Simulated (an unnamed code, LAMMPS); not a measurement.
Random Si-Ge alloy, 4x4x4 cubic cells, lattice parameter by Vegard's rule

Cell 22.65 × 22.65 × 22.65 Å, Si172Ge340, 512 atoms. Prepared with LAMMPS with Tersoff's 1989 multicomponent potential (SiCGe.tersoff): minimisation in this fixed cell, which is stretched for that potential (pressure -3.4 GPa). 

That structure was relaxed on with PBE, support functions at accuracy medium on the grid of 370 eV (unnamed code). Basis: localised support functions (accuracy medium) on a full density matrix. k-points: zone centre alone; occupations: Fermi-Dirac, 0.020 eV; spin polarisation not allowed. Scalar-relativistic, no spin-orbit coupling.

Question: What does DFT change in the classical structure?

Answer: The energy falls by 0.6 meV an atom over 3 steps; atoms move by 0.016 Å root mean square, 0.03 Å at most.
```
quantity                                                     classical minimum  after DFT steps
-----------------------------------------------------------  -----------------  ---------------
4-fold atoms (%)                                                         100.0            100.0
spread of bond angles (°)                                                  0.9              1.2
```
